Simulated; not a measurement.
Start of a relaxation of CdI2 on CdI2 (CdI2 octahedral (1T); facing I atop I, which symmetry holds and which is mostly a maximum against sliding):

```xyz
6
Lattice="4.2465 0.0000 0.0000 -2.1232 3.6776 0.0000 0.0000 0.0000 27.9800" Properties=species:S:1:pos:R:3 pbc="T T T"
I      2.1232     1.2259     9.0000
Cd     0.0000     0.0000    10.7200
I      0.0000     2.4517    12.4400
I      0.0000     2.4517    15.5400
Cd     2.1232     1.2259    17.2600
I      0.0000     0.0000    18.9800
```

The numbers are results of PBE+D3(BJ) (plane waves to 420 eV, PAW), not measurements. Spin–orbit coupling is left out. Its k-point mesh 9×9×1, Fermi–Dirac width 0.01 eV. A dipole correction is on.

Held fixed: the whole cell; free forces relaxed under 0.012 eV/Å.

### Question
What does it relax into, and how much energy is released?

### Answer
The energy falls by 0.557 eV, and the end has space group P-3m1, which the start had and the run cannot lower; the largest move of an atom within the cell is 0.532 Å (I6).

```xyz
6
Lattice="4.2465 0.0000 0.0000 -2.1232 3.6776 0.0000 0.0000 0.0000 27.9800" Properties=species:S:1:pos:R:3 pbc="T T T"
I      2.1232     1.2259     8.4682
Cd     0.0000     0.0000    10.2025
I      0.0000     2.4517    11.9328
I      0.0000     2.4517    16.0472
Cd     2.1232     1.2259    17.7775
I      0.0000     0.0000    19.5118
```
